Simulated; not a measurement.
Start from SiC in the zinc blende structure (space group F-43m, No. 216; a = 4.380 Å). Axes: x, y, z lie along the cube axes.

Computed with DFT with PBE, PAW potentials and a 420 eV plane-wave cutoff, without spin-orbit coupling.

Strains are applied to the cell and any free atomic positions relax.

One change was made to it. Results:

| quantity | base | after |
|---|---|---|
| valence-band top at Γ (three highest levels, from the VBM) | 0.00, 0.00, 0.00 eV | 0.00, -0.11, -0.21 eV |
| energy relative to the base (free energy F) | 0 meV/atom | +4.1 meV/atom |
| smallest direct gap | 4.53 eV | 4.30 eV |

### Question
Which of these changes matches the shifts?
A) tensor shear ε_xy = +0.29 %
B) tensor shear ε_xy = +1.14 %
C) tensor shear ε_xy = +1.71 %
D) tensor shear ε_xy = +2.00 %

### Answer
B, tensor shear ε_xy = +1.14 %. For comparison, the valence-band top at Γ in the other runs: tensor shear ε_xy = +0.29 % gives 0.00, -0.03, -0.05 eV; tensor shear ε_xy = +1.71 % gives 0.00, -0.18, -0.32 eV; tensor shear ε_xy = +2.00 % gives 0.00, -0.21, -0.38 eV.

No phonon test of stability was made.
